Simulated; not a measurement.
# Amorphous silicon nitride (Si₂₄N₃₂)

It comes from a melt-quench run on a machine-learned potential (CHGNet), relaxed afterwards by DFT. N atoms were pushed apart under 1.9 Å during the dynamics, to hinder bonds among them. The hot cell started wider than the set density and was brought back towards it in steps. It is the lowest in DFT energy of 2 quenches. It is a model cell: composition and starting density were chosen by hand, and all elements were melted together. No dispersion term was used. It was annealed in between by ab initio MD, 161 steps of 2.0 fs from 1815 K.

Methods: PBE, scalar-relativistic without spin-orbit coupling; r2SCAN, scalar-relativistic without spin-orbit coupling; HSE06, scalar-relativistic without spin-orbit coupling. Geometry, pressure, stress and energy are those of the PBE run. Its sampling: a 2×2×2 Γ-centred mesh; Fermi-Dirac width 0.02 eV; no spin polarisation. Other functionals are single points at the zone centre (r2SCAN at 500 eV; exact exchange cut at the cell's faces), free to take moments where seeds were set. At PBE the levels at the filled edge of the gap are localised (band-tail or defect states), and the nearest spread-out levels lie 2.9 eV apart at the zone centre.

```yaml
number_of_atoms_in_the_cell: 56
Density (volume relaxed, without dispersion): 3.07 g/cm^3
volume_per_atom: 73.3 bohr^3
Pressure on a 2×2×2 Γ-centred mesh: 0.04 GPa
Largest force and stress component on that mesh (the relaxation ran on one k-point at (1/4, 1/4, 1/4)): 0.03 eV/Å and 4.3 GPa
Energy relative to beta Si3N4 (lowest mix at this level among the phases computed, not always the ambient ones): 0.335 eV/atom
Level gap on a 2×2×2 Γ-centred mesh (PBE): 2.53 eV
Level gap at the zone centre (PBE): 2.59 eV
Level gap at the zone centre (r2SCAN): 3.04 eV
Level gap at the zone centre (HSE06): 3.95 eV
```

Neighbours within Si-Si 2.60 Å, Si-N 2.06 Å, N-N 1.70 Å count as bonded. Two cations that share two anions don't count as bonded, nor two that share one unless they lie closer than Si-Si 2.38 Å.

- Mean coordination of Si by anions = 3.96 (1 with 3, 23 with 4)
- Mean coordination of N = 2.97 (1 with 2, 31 with 3)
- Mean Si-N bond = 1.762 Å (spread 0.050 Å, 95 counted)
- Bond angle at Si = mean 109.4°, spread 12.6°

Its density started from a set value of 3.08 g/cm³. The simulated quench (nominally 300 K/ps over its main leg) is rapid and tends to freeze in more defects than a deposited or slowly cooled glass has. One small periodic cell is one sample of the glass; other quenches scatter about these values. The volume was free in the relaxation, at fixed shape. Stress components on the final sampling reach 4.3 GPa.
